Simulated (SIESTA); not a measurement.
## A self-consistent single point of a (001) slab of Sr (cut from a parent of space group no. 225; 4 atoms in the cell) with SIESTA

Level of theory: SIESTA with GGA revPBE, numerical atomic orbitals DZP, PseudoDojo PBE standard norm-conserving potentials (rewritten from UPF to PSML).

The input file:

```
# files in the folder: Sr.psml (PseudoDojo PBE standard)
SystemName  Sr
SystemLabel siesta

NumberOfAtoms                4
NumberOfSpecies              1
%block ChemicalSpeciesLabel
  1 38 Sr
%endblock ChemicalSpeciesLabel
LatticeConstant              1.0 Ang
%block LatticeVectors
     4.290165000    0.000000000    0.000000000
    -4.290165000    4.290165000    0.000000000
     0.000000000    0.000000000   23.100800000
%endblock LatticeVectors
AtomicCoordinatesFormat      Ang
%block AtomicCoordinatesAndAtomicSpecies
    -0.020725787    0.047758117   10.041132333  1
     2.158051669    2.086139923    7.023659635  1
     0.033193007    0.005315514   16.095898214  1
     2.119646112    2.150951446   13.040909818  1
%endblock AtomicCoordinatesAndAtomicSpecies

XC.functional                GGA
XC.authors                   revPBE
PAO.BasisSize                DZP
PAO.EnergyShift              0.01 Ry
MeshCutoff                   350 Ry
%block kgrid.MonkhorstPack
    7   0   0  0.0
    0   5   0  0.0
    0   0   1  0.0
%endblock kgrid.MonkhorstPack
OccupationFunction           MP
OccupationMPOrder            1
ElectronicTemperature        200.0 meV
Slab.DipoleCorrection        vacuum

MaxSCFIterations             150
SCF.Mixer.Method             Pulay
SCF.Mixer.Weight             0.1
SCF.Mixer.History            8
SCF.DM.Tolerance             1.0E-05
Diag.ParallelOverK           true
WriteForces                  true
```

Log, with long lists cut:

```
reinit: Reading from file input.fdf

reinit: System Name: Sr
reinit: System Label: siesta

coor:   Atomic-coordinates input format  =     Cartesian coordinates
coor:                                          (in Angstroms)

siesta: Atomic coordinates (Bohr) and species
siesta:     -0.03917   0.09025  18.97499  1        1
siesta:      4.07813   3.94223  13.27279  1        2
siesta:      0.06273   0.01004  30.41684  1        3
siesta:      4.00555   4.06471  24.64375  1        4

siesta: System type = slab

initatomlists: Number of atoms, orbitals, and projectors:      4    36    72

siesta: ******************** Simulation parameters ****************************
redata: Spin configuration                          = none
redata: Time-Reversal Symmetry                      = T
redata: Number of Atomic Species                    =        1
redata: Mesh Cutoff                                 =   350.0000 Ry
redata: Net charge of the system                    =     0.0000 |e|
redata: Min. number of SCF Iter                     =        0
redata: Max. number of SCF Iter                     =      150
redata: SCF convergence failure will abort job
redata: SCF mix quantity                            = Hamiltonian
redata: Mix DM or H after convergence               =   F
redata: Recompute H after scf cycle                 =   F
redata: Mix DM in first SCF step                    =   T
redata: No kicks to SCF
redata: DM Mixing Weight for Kicks                  =     0.5000
redata: Require Harris convergence for SCF          =   F
redata: Harris energy tolerance for SCF             =     0.000100 eV
redata: Require DM convergence for SCF              =   T
redata: DM tolerance for SCF                        =     0.000010
redata: Require EDM convergence for SCF             =   F
redata: EDM tolerance for SCF                       =     0.001000 eV
redata: Require H convergence for SCF               =   T
   [... lines left out ...]

outcell: Unit cell vectors (Ang):
        4.290165    0.000000    0.000000
       -4.290165    4.290165    0.000000
        0.000000    0.000000   23.100800

outcell: Cell vector modules (Ang)   :    4.290165    6.067210   23.100800
outcell: Cell angles (23,13,12) (deg):     90.0000     90.0000    135.0000
outcell: Cell volume (Ang**3)        :    425.1821
new_DM -- step:     1
Initializing Density Matrix...

Attempting to read DM from file... Failed...
DM filled with atomic data:

InitMesh: MESH = 48 x 60 x 300 = 864000
InitMesh: Mesh cutoff (required, used) =   350.000   367.591 Ry

dipole: A dipole layer will be introduced in the vacuum
dipole: region to compensate the vacuum field
dipole: Dipole direction     0.000000     0.000000     1.000000
dipole: Field tolerance [eV/Ang/e]     0.000100
dipole: Vacuum plane point automatically determined

Dipole moment in unit cell =       0.0000       0.0000       0.0000 D
Electric field for dipole correction =    -0.000000    -0.000000    -0.000000 eV/Ang/e

stepf: Methfessel-Paxton step function
       Using Hermite-Gauss polynomials of order  1
Dipole moment in unit cell =       0.0000       0.0000       0.0156 D
Electric field for dipole correction =    -0.000000    -0.000000    -0.001383 eV/Ang/e
        iscf     Eharris(eV)        E_KS(eV)     FreeEng(eV)     dDmax    Ef(eV) dHmax(eV)
   scf:    1    -3715.213252    -3721.644530    -3721.624501  0.549646 -2.319951  3.838324
Dipole moment in unit cell =      -0.0000      -0.0000      -0.0368 D
Electric field for dipole correction =     0.000000     0.000000     0.003261 eV/Ang/e
   scf:    2    -3722.554753    -3722.475352    -3722.462845  0.225115 -2.146802  1.829870
Dipole moment in unit cell =       0.0000       0.0000       0.1140 D
Electric field for dipole correction =    -0.000000    -0.000000    -0.010099 eV/Ang/e
   scf:    3    -3722.559118    -3722.518397    -3722.505835  0.015921 -2.148655  1.564628
Dipole moment in unit cell =      -0.0000      -0.0000      -1.6565 D
Electric field for dipole correction =     0.000000     0.000000     0.146774 eV/Ang/e
   scf:    4    -3722.527936    -3722.558356    -3722.547029  0.061817 -2.142132  2.368710
Dipole moment in unit cell =       0.0000       0.0000       0.0818 D
   [... lines left out ...]
Dipole moment in unit cell =       0.0000       0.0000       0.0001 D
Electric field for dipole correction =    -0.000000    -0.000000    -0.000013 eV/Ang/e
   scf:   11    -3722.646080    -3722.646204    -3722.634837  0.001427 -2.194050  0.007600
Dipole moment in unit cell =      -0.0000      -0.0000      -0.0002 D
Electric field for dipole correction =     0.000000     0.000000     0.000016 eV/Ang/e
   scf:   12    -3722.646285    -3722.646246    -3722.634841  0.000532 -2.195309  0.001849
Dipole moment in unit cell =      -0.0000      -0.0000      -0.0020 D
Electric field for dipole correction =     0.000000     0.000000     0.000179 eV/Ang/e
   scf:   13    -3722.646248    -3722.646247    -3722.634842  0.000031 -2.195363  0.000105
Dipole moment in unit cell =      -0.0000      -0.0000      -0.0021 D
Electric field for dipole correction =     0.000000     0.000000     0.000186 eV/Ang/e
   scf:   14    -3722.646247    -3722.646247    -3722.634842  0.000002 -2.195368  0.000045
SCF Convergence by DM+H criterion
max |DM_out - DM_in|         :     0.0000016652
max |H_out - H_in|      (eV) :     0.0000446134
SCF cycle converged after 14 iterations

Using DM_out to compute the final energy and forces
Dipole moment in unit cell =      -0.0000      -0.0000      -0.0021 D
Electric field for dipole correction =     0.000000     0.000000     0.000186 eV/Ang/e

siesta: E_KS(eV) =            -3722.6462

siesta: E_KS - E_eggbox =     -3722.6462

siesta: Atomic forces (eV/Ang):
     1    0.024294   -0.114756   -0.111753
     2   -0.027132    0.083253   -0.345428
     3   -0.043997    0.001460    0.281855
     4    0.047193    0.030015    0.175677
   Tot    0.000359   -0.000028    0.000351
   Max    0.345428
   Res    0.149612    sqrt( Sum f_i^2 / 3N )
   Max    0.345428    constrained

Stress tensor Voigt[x,y,z,yz,xz,xy] (kbar):      -14.88      -15.56      -12.36        0.57        0.16       -0.18
(Free)E + p*V (eV/cell)    -3718.8494
Target enthalpy (eV/cell)    -3722.6348

siesta: Program's energy decomposition (eV):
siesta: Ebs     =      -881.570394
siesta: Eions   =      6548.725008
siesta: Ena     =      2148.052385
siesta: Ekin    =       982.929135
siesta: Enl     =       542.600358
siesta: Eso     =         0.000000
siesta: Edftu   =         0.000000
siesta: DEna    =        54.114050
siesta: DUscf   =         0.926346
siesta: DUext   =         0.000000
siesta: Ex      =      -836.842304
siesta: Ec      =       -65.701210
siesta: Exc     =      -902.543513
siesta: Eharris =     -3722.646247
siesta: Etot    =     -3722.646247
siesta: FreeEng =     -3722.634842

siesta: Atomic forces (eV/Ang):
siesta:      1    0.024294   -0.114756   -0.111753
siesta:      2   -0.027132    0.083253   -0.345428
siesta:      3   -0.043997    0.001460    0.281855
siesta:      4    0.047193    0.030015    0.175677
siesta: ----------------------------------------
siesta:    Tot    0.000359   -0.000028    0.000351

siesta: Stress tensor (static) (eV/Ang**3):
siesta:    -0.009286   -0.000111    0.000102
siesta:    -0.000111   -0.009711    0.000356
siesta:     0.000102    0.000356   -0.007712

siesta: Cell volume =        425.182138 Ang**3

siesta: Pressure (static):
siesta:                Solid            Molecule  Units
siesta:           0.00009697          0.00006668  Ry/Bohr**3
siesta:           0.00890314          0.00612215  eV/Ang**3
siesta:          14.26439751          9.80877025  kBar

siesta: Electric dipole (a.u.)  =   -0.000000   -0.000000   -0.000824
siesta: Electric dipole (Debye) =   -0.000000   -0.000000   -0.002095
```

The run converged in 14 iterations.

The starting cell comes from a database of computed structures (which also holds hypothetical and non-ambient phases and stackings), without a prior relaxation at this level. The slab is cut from that crystal, and its faces are unrelaxed. Its atoms were displaced at random. Values carry the incompleteness of an atom-centred basis.
